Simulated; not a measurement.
**Pressure series in ZnGeP2**

Start from ZnGeP2 in the chalcopyrite structure (space group I-42d, No. 122).

```cif
data_Ge2P4Zn2
_chemical_formula_sum 'Zn2 Ge2 P4'
_space_group_name_H-M_alt 'P 1'
_space_group_IT_number 1
_cell_length_a 6.60436
_cell_length_b 6.60436
_cell_length_c 6.60436
_cell_angle_alpha 131.294
_cell_angle_beta 131.294
_cell_angle_gamma 71.347
loop_
_space_group_symop_operation_xyz
  'x, y, z'
loop_
_atom_site_label
_atom_site_type_symbol
_atom_site_fract_x
_atom_site_fract_y
_atom_site_fract_z
_atom_site_occupancy
Zn1 Zn 0.75000 0.25000 0.50000 1
Zn2 Zn 0.00000 0.00000 0.00000 1
Ge1 Ge 0.25000 0.75000 0.50000 1
Ge2 Ge 0.50000 0.50000 0.00000 1
P1 P 0.12920 0.12500 0.50420 1
P2 P 0.62080 0.62500 0.49580 1
P3 P 0.37500 0.87080 0.99580 1
P4 P 0.87500 0.37920 0.00420 1
```

Cell and atoms are relaxed at each pressure.

Level of theory: r2SCAN, spin-orbit coupling left out.

Notes on the quantities. enthalpy: H = E + PV relative to the base's energy.

```json
[
 {"variant": "base", "hole mass": "0.12 mₑ along c, 0.34 mₑ across (at Γ)", "volume per atom": "19.90 Å³", "band gap": "1.43 eV", "enthalpy": "–"},
 {"variant": "pressure −2 GPa", "hole mass": "0.11 mₑ along c, 0.36 mₑ across (at Γ)", "volume per atom": "20.40 Å³", "band gap": "1.46 eV", "enthalpy": "-0.25 eV/atom"},
 {"variant": "pressure −1 GPa", "hole mass": "0.11 mₑ along c, 0.35 mₑ across (at Γ)", "volume per atom": "20.14 Å³", "band gap": "1.44 eV", "enthalpy": "-0.12 eV/atom"},
 {"variant": "pressure 0.9 GPa", "hole mass": "0.12 mₑ along c, 0.34 mₑ across (at Γ)", "volume per atom": "19.69 Å³", "band gap": "1.42 eV", "enthalpy": "+0.11 eV/atom"},
 {"variant": "pressure 2.1 GPa", "hole mass": "0.12 mₑ along c, 0.33 mₑ across (at Γ)", "volume per atom": "19.43 Å³", "band gap": "1.40 eV", "enthalpy": "+0.26 eV/atom"},
 {"variant": "pressure 4.5 GPa", "hole mass": "0.13 mₑ along c, 0.32 mₑ across (at Γ)", "volume per atom": "18.97 Å³", "band gap": "1.36 eV", "enthalpy": "+0.55 eV/atom"},
 {"variant": "pressure 9 GPa", "hole mass": "0.14 mₑ along c, 0.30 mₑ across (at Γ)", "volume per atom": "18.23 Å³", "band gap": "1.29 eV", "enthalpy": "+1.07 eV/atom"},
 {"variant": "pressure 15 GPa", "hole mass": "0.16 mₑ along c, 0.28 mₑ across (at Γ)", "volume per atom": "17.43 Å³", "band gap": "1.20 eV", "enthalpy": "+1.73 eV/atom"},
 {"variant": "pressure 22.5 GPa", "hole mass": "0.17 mₑ along c, 0.26 mₑ across (at Γ)", "volume per atom": "16.63 Å³", "band gap": "1.10 eV", "enthalpy": "+2.53 eV/atom"},
 {"variant": "pressure 30 GPa", "hole mass": "0.18 mₑ along c, 0.24 mₑ across (at Γ)", "volume per atom": "15.99 Å³", "band gap": "1.00 eV", "enthalpy": "+3.29 eV/atom"}
]
```

Load acts through the strain it causes; cell and atoms are relaxed under it. Effective masses come from finite differences of ±0.01 Å⁻¹. No phonon test of stability was made. No other phases were tried under pressure.
